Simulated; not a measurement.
**ZrB2 under a change: uniaxial strain ε_xx = −0.50 %**

Consider ZrB2 (space group P6/mmm, No. 191; a = 3.171 Å, c = 3.542 Å; relaxed with 0.1 eV smearing). Axes: x lies along a and z along c of the hexagonal cell.

It is then changed as follows: uniaxial strain ε_xx = −0.50 %, all other strain components held at zero, atoms relaxed at fixed cell.

Level of theory: PBE, no SOC. Settings: 21×21×16 k-points, 0.1 eV Fermi–Dirac smearing.

The volume per atom shrinks by 0.05 Å³ (10.28 Å³ → 10.23 Å³) and the energy goes up by 0.5 meV/atom. The pressure (mean of the normal stresses, compression positive) goes from zero to 1.3 GPa and the band gap remains zero. The stress (xx, yy, zz, yz, xz, xy; compression positive) comes out as (2.9, 0.3, 0.6, 0.0, 0.0, 0.0) GPa.

Final structure:

```xyz
3
Lattice="3.1556 0.0000 0.0000 -1.5778 2.7465 0.0000 0.0000 0.0000 3.5418" Properties=species:S:1:pos:R:3 pbc="T T T"
Zr     0.0000     0.0000     0.0000
B      1.5778     0.9159     1.7709
B      0.0000     1.8306     1.7709
```

Whether these cells are dynamically stable was not tested. All final runs are without spin polarisation.
